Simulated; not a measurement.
## Worked sum: energy of one form of WO3 over another

This concerns the energy of one form of WO3 over another. The value is E(A) − E(B), in meV per atom.

A: WO3 (P2₁/c), 16 atoms in the cell; this is a cell whose start was taken from, or built on, an entry of a structure database, and that this text hasn't matched to a measured one; spin state with PBE: run without spin.
```xyz
16
Lattice="0.0000 -5.3631 0.0000 -5.3823 0.0000 -0.0654 0.1098 0.0000 -7.8791" Properties=species:S:1:pos:R:3 pbc="T T T"
W     -1.3181    -3.9111    -2.2392
W     -3.9544    -1.4520    -5.7052
W     -4.0093    -1.2295    -1.7657
W     -1.2632    -4.1336    -6.1788
O     -2.6507    -5.3213    -6.0709
O     -2.6218    -0.0418    -1.8735
O     -2.5669    -2.6398    -5.8131
O     -2.7056    -2.7233    -2.1314
O     -3.9259    -1.4998    -7.8989
O     -1.3466    -3.8633    -0.0455
O     -1.2917    -4.1813    -3.9850
O     -3.9808    -1.1818    -3.9594
O     -5.3461    -5.3535    -1.9073
O      0.0736    -0.0096    -6.0371
O      0.0187    -2.6720    -2.0975
O     -5.2912    -2.6911    -5.8469
```

B: WO3 (P4/nmm), 8 atoms in the cell; spin state with PBE: run without spin.
```xyz
8
Lattice="0.0000 0.0000 4.0164 5.3426 0.0000 0.0000 0.0000 5.3426 0.0000" Properties=species:S:1:pos:R:3 pbc="T T T"
W      2.6713     0.0000     3.7396
W      0.0000     2.6713     0.2769
O      2.6713     0.0000     1.9892
O      0.0000     2.6713     2.0272
O      1.3356     1.3356     0.0000
O      1.3356     4.0069     0.0000
O      4.0069     4.0069     0.0000
O      4.0069     1.3356     0.0000
```

The program with PAW potentials; structures come from PBE relaxations, nuclei static, no net charge. The program runs with its PAW set soft_1. Other levels take these structures. The lattices are those relaxed with PBE, so at other levels the solids can be strained, which adds to the spread. A dispersion term (D3(BJ), or D4 for r2SCAN) was computed beside these levels and is taken off wherever the name lacks it. Space groups of crystals are read within 0.01 Å. Spin-orbit coupling is left out. No Hubbard U is applied.

Total energies of the cells in eV, at zero smearing width. They compare only within one column; the weights balance every element.

```json
[
 {"cell": "A: WO3 (P2₁/c)", "atoms": "16", "weight": "+1", "PBE": "-48358.10378", "PBEsol": "-47764.97596"},
 {"cell": "B: WO3 (P4/nmm)", "atoms": "8", "weight": "−2", "PBE": "-24179.02066", "PBEsol": "-23882.45454"}
]
```

PBE: (-48358.10378) − 2 × (-24179.02066) = -0.062 eV; dividing by 16 atoms gives -4 meV/atom.

PBEsol: (-47764.97596) − 2 × (-23882.45454) = -0.067 eV; dividing by 16 atoms gives -4 meV/atom.

What follows from the PBE value: Against the thermal energy at 300 K, k_BT = 25.9 meV, the difference of 3.9 meV per atom is 0.15 k_BT. To turn the order at 1000 K, where k_BT = 86.2 meV, the higher one would need 0.045 k_B per atom more entropy.
